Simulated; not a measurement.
Point defect C on the Sn site in orthorhombic SnSe

The numbers are results of PBE-D3(BJ), PAW (plane waves to 420 eV), not measurements. Cell and caveats: 72-site cell; 2×2×2 shifted k-points; start: the Sn site; host gap 0.42 eV; charged states image-corrected; no spin–orbit coupling; not converged in cell size; flagged in the runs: a host whose relaxation on this sampling wasn't shown to rest.

Neighbours after relaxation, in Å: of the C atom: Se 1.87, Se 1.88, Se 1.88, Sn 3.36, Sn 3.36.

In at least one state atoms left their starting sites on relaxation (a large move, or an atom on the emptied site), so the name describes the start.

```json
[
 {"charge": "+2", "moment (μB)": "not spin-polarised", "point group": "Cs", "largest move off a lattice site (Å)": "1.34", "image correction with alignment (eV)": "-0.19"}
]
```

Point groups are those of the whole cell at tolerances of 0.03 and 0.1 Å ("near" where only the looser one holds); none is given for unsettled states.

No usable result was obtained for charge +1, 0, −1.

Flagged in the runs: a host whose relaxation on this sampling wasn't shown to rest.

All states together cost around 3 core-hours (rough).
